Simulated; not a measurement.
Starting structure for a constructed model of the (100) surface of rock-salt TiC, a layer of Ti, one atom over each Ti (bottom of the slab: a bare face, its two planes held).

```
CELL_PARAMETERS angstrom
      3.06391     0.00000     0.00000
      0.00000     3.06391     0.00000
      0.00000     0.00000    30.50000
ATOMIC_POSITIONS crystal
  C  0.00000 0.00000 0.26799
  Ti 0.50000 0.50000 0.26799
  C  0.50000 0.50000 0.33902
  Ti 0.00000 0.00000 0.33902
  C  0.00000 0.00000 0.41006
  Ti 0.50000 0.50000 0.41006
  C  0.50000 0.50000 0.48109
  Ti 0.00000 0.00000 0.48109
  C  0.00000 0.00000 0.55212
  Ti 0.50000 0.50000 0.55212
  C  0.50000 0.50000 0.62316
  Ti 0.00000 0.00000 0.62316
  Ti 0.00000 0.00000 0.73201
```

Calculation: PBE (plane waves to 420 eV, PAW).

Set-up: 13 atoms, 14.2 Å thick at the start with caps and adatoms; mesh 12x12x1; 0.1 eV smearing; dipole correction on; 4 atoms held, the rest relaxed; start symmetry kept, larger cells not searched; no spin, no spin-orbit, no U. Held atoms (counted from 1): 1, 2, 3, 4.

**Question.** Which atoms move most when this structure relaxes, how far, and what energy is gained?

**Answer.** the energy falls by 0.49 eV. In PBE it lies 2.02 eV a 1x1 cell over the lowest computed structure of the same composition (a layer of Ti, one atom over each C). Moves over a fifth of the largest (Å, atoms counted from 1):

```json
[
 {"atom": "Ti13", "Δx": "0.00", "Δy": "0.00", "Δz": "-0.93"},
 {"atom": "C11", "Δx": "0.00", "Δy": "0.00", "Δz": "0.24"}
]
```

Path of the relaxation:

```tsv
step	E − E_final (eV)	largest force component (eV/Å)
1	0.485	1.068
2	0.341	0.641
3	0.206	0.568
4	0.086	0.417
5	0.023	0.399
6	0.001	0.189
7	0.000	0.051
8	0.000	0.002
```
